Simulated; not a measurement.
System: antifluorite Na2S. Method: PBEsol (PAW).

Settings: plane-wave cutoff 500 eV, 10×10×10 k mesh, Fermi–Dirac smearing 0.05 eV, scalar-relativistic PAW data made under PBE.

Cell (relaxed at this level):

```cif
data_Na2S
_chemical_formula_sum 'Na2 S1'
_space_group_name_H-M_alt 'P 1'
_space_group_IT_number 1
_cell_length_a 4.59670
_cell_length_b 4.59670
_cell_length_c 4.59670
_cell_angle_alpha 60.000
_cell_angle_beta 60.000
_cell_angle_gamma 60.000
loop_
_space_group_symop_operation_xyz
  'x, y, z'
loop_
_atom_site_label
_atom_site_type_symbol
_atom_site_fract_x
_atom_site_fract_y
_atom_site_fract_z
_atom_site_occupancy
Na1 Na 0.25000 0.25000 0.25000 1
Na2 Na 0.75000 0.75000 0.75000 1
S1 S 0.00000 0.00000 0.00000 1
```

What does this level give for the band gap?


- band gap = 2.43 eV (on the SCF k mesh)

Static lattice: no zero-point or thermal effects.

The result took very roughly 6 core-seconds.
